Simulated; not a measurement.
GaSb, alloy series

Take GaSb in the zinc blende structure (space group F-43m, No. 216; a = 6.214 Å) as the base.

The other end (x = 1) is ZnSb in the zinc blende structure (space group F-43m, No. 216; a hypothetical phase, not in the database extracts checked): 28.65 Å³/atom, gap zero; this end may not be an ambient phase.

Zn replaces a fraction x of Ga; each row is one arrangement (x, atoms in the cell, starting space group or random), fully relaxed.

All numbers come from PBE, spin-orbit coupling left out.

Notes on the quantities. deviation of the volume from the linear: measured against a linear (Vegard-type) interpolation between the two ends. The k-mesh can shift it by about as much as the rows differ, so it does not rank the orderings.

```csv
change,deviation of the volume from the linear,density,shortest interatomic distance
base,–,5.30 g/cm³,5.084 bohr
"x(Zn) = 0.25, 8 atoms, Amm2",-0.2 %,5.34 g/cm³,5.011 bohr
"x(Zn) = 0.25, 8 atoms, I-42m",-0.2 %,5.34 g/cm³,5.011 bohr
"x(Zn) = 0.25, 8 atoms, P-4m2",0.0 %,5.33 g/cm³,5.045 bohr
"x(Zn) = 0.5, 8 atoms, P-4m2",-0.2 %,5.37 g/cm³,…
"x(Zn) = 0.5, 4 atoms, R3m",-0.2 %,5.37 g/cm³,5.026 bohr
"x(Zn) = 0.5, 4 atoms, P-4m2",-0.2 %,5.37 g/cm³,…
```

### Question
Some entries are withheld; estimate them.

### Answer

- x(Zn) = 0.5, 8 atoms, P-4m2, shortest interatomic distance: 5.031 bohr
- x(Zn) = 0.5, 4 atoms, P-4m2, shortest interatomic distance: 5.043 bohr

These are small ordered cells, not random alloys; other orderings at the same x differ. With Sb present, leaving out spin-orbit coupling can change the band edges. Whether these cells are dynamically stable was not tested. All final runs are without spin polarisation. An odd electron count without spin: ZnGa3Sb4, ZnSb and ZnGaSb2. A zero or small gap of GaSb can be the functional's error rather than a property of the material.
